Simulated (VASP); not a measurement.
## SnO: energy against strain

SnO (litharge, P4/nmm, 18.897 Å³/atom and stress up to 0.08 GPa in the relaxed cell, c along z) under an equal strain ε along x and y, with z held. PBE in VASP (plane waves, PAW), 600 eV, 8×8×6 Γ-centred mesh, Gaussian smearing 0.05 eV; ions are relaxed, or left where forces stay under 0.02 eV/Å, within the symmetry of each cell. Against the start cell, which lies near the measured one, the relaxed cell differs by 8.2 % in volume and 4.4 % in c; the values below rest on it.

Here s stands for strain and y for E less E0.

```
strain (%)  E less E0 (meV/atom)
----------  --------------------
-1.50                       4.95
-1.00                       2.30
-0.50                       0.65
0.00                        0.00
0.50                        0.28
1.00                        1.48
1.50                        3.53
3.00                           ?
```

**Question.** Fit y against s with a parabola, and predict the withheld value at s = 3.00.

**Answer.** Least squares gives y = -0.002 - 0.4479·s + 1.8862·s². Residuals (row less fit): 0.036, -0.032, -0.043, 0.002, 0.034, 0.044, -0.040; standard error 0.047 (degrees of freedom: 4). Twice the quadratic coefficient over the volume, 2 × 1.8862 meV × 10⁴ × 0.1602 / 18.897 Å³, is the elastic constants 2(C11 + C12) = 320 ± 3 GPa (± standard error of the fit, which holds the terms cut off). At the withheld row, y = -0.002 - 0.4479 × 3.0 + 1.8862 × 3.0² = 15.630 meV/atom. The calculation gives 14.50 meV/atom, 1.130 meV/atom below the prediction (7.8 % of the range of y in the table). The row lies outside the fitted rows, so this is an extrapolation. From the scatter of the fitted rows alone, a prediction at this place has a standard error of 0.181 meV/atom, so the miss is 6.2 times that.

A polynomial of degree 3 through the 12 other runs of the series gives 14.50 there, so most of the miss is curvature that the fit leaves out. For SnO: without a dispersion term in the relaxation, distances and binding between the weakly bound layers, chains or molecules are unreliable, and so is what depends on them. Rows are the converged runs of the series near zero and its far end, less any whose ions stayed unrelaxed beside relaxed ones; series whose fitted rows scatter by over a few per cent of the range, as at a crossing or softening among them, aren't shown in this form. Most that stay on the fit to the last digits aren't either.
